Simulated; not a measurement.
A run: KNbO3; PBEsol/PAW, scalar-relativistic without spin-orbit coupling.

Input:

Input:
```yaml
crystal:
  lattice:
    - [3.9864880118, 0, 0]
    - [0, 3.9864880118, 0]
    - [0, 0, 3.9864880118]
  atoms:
    - { symbol: K, position: [0, 0, 0] }
    - { symbol: Nb, position: [0.5, 0.5, 0.5] }
    - { symbol: O, position: [0, 0.5, 0.5] }
    - { symbol: O, position: [0.5, 0.5, 0] }
    - { symbol: O, position: [0.5, 0, 0.5] }
basis: { ecutwfc: 420, ecutrho_ratio: 4, xc_grid: 2, fft_grid_basis: typed }
kpoints: { mp_grid: { grid: [8, 8, 8] } }
hamiltonian:
  xc: pbesol
  dispersion: none
  pseudopotentials: { kind: paw }
scf: { occupations: { method: fermi_dirac, width: 0.05 }, convergence: { dr2_threshold: 0.0000000005 } }
output: { forces: true, stress: true }
```

Output (explanatory and most iteration lines left out):

```
Pseudopotential: K, paw, valence charge 9
Pseudopotential: Nb, paw, valence charge 13
Pseudopotential: O, paw, valence charge 6
Crystal: 5 atoms, lattice volume = 63.354 Å³
Basis set: ecut = 420 eV, 1237 PW (Γ), exchange–correlation on 54×54×54 points (8 copies of the dense FFT grid, shifted against one another)
Bands: 25, of which v1, the nominal top of the filled ones, is band 20 counted from 1 (19 counted from 0)
Symmetry: 48 space group operations
Space group: Pm-3m (ITA 221), of the structure as read, at distance tolerance 4.0e-5 Å
k-points: 35 of 512
Functional: x = pbesol(κ = 0.804, μ = 0.12345679012345678), c = pbesol(β = 0.046)
SCF iter   1: F=—  HF=-7699.333105 eV  |F-HF|=—  |Δ(HF+E_count)|=         —  Δρ=1.66e-2  dr2=1.48e-1  ethr=1.77e-3  ⟨swp⟩=5.8  Hψ=4232  notcnv=0
SCF iter   2: F=—  HF=-7699.304263 eV  |F-HF|=—  |Δ(HF+E_count)|=   2.88e-2  Δρ=5.58e-3  dr2=1.93e-2  ethr=3.69e-4  ⟨swp⟩=2.0  Hψ=1673  notcnv=0  defer=26
SCF 1 converged in 8 iterations: F = -7699.300769 eV  dr2 = 3.88e-10
SCF converged after 8 iterations
Free energy (F): -7699.300769 eV
Internal energy: -7699.300769 eV  (E = F + TS)
E sigma→0 (E₀):  -7699.300769 eV
Entropy (-TS):   -0.000000 eV (-0.000 meV/atom)
Fermi energy:    9.213541 eV
--- Forces (eV/Å), atoms counted from 1 ---
  atom   1  K     -0.00000000    -0.00000000    -0.00000000
  atom   2  Nb     0.00000000     0.00000000     0.00000000
  atom   3  O      0.00000000    -0.00000000    -0.00000000
  atom   4  O      0.00000000     0.00000000     0.00000000
  atom   5  O     -0.00000000    -0.00000000    -0.00000000
--- Stress (GPa, compression-positive) ---
       -0.003392       0.000000       0.000000
        0.000000      -0.003392       0.000000
        0.000000       0.000000      -0.003392
  P = ⅓ Tr σ = -0.0034 GPa (-0.034 kbar)
```

Whether these cells are dynamically stable was not tested. The cell is KNbO$_{3}$ in the cubic perovskite structure (space group Pm-3m, No. 221). Many cubic perovskites are stable only at high temperature; tilts and polar distortions were not tested. This is not the structure that KNbO3 has at room temperature and ambient pressure.
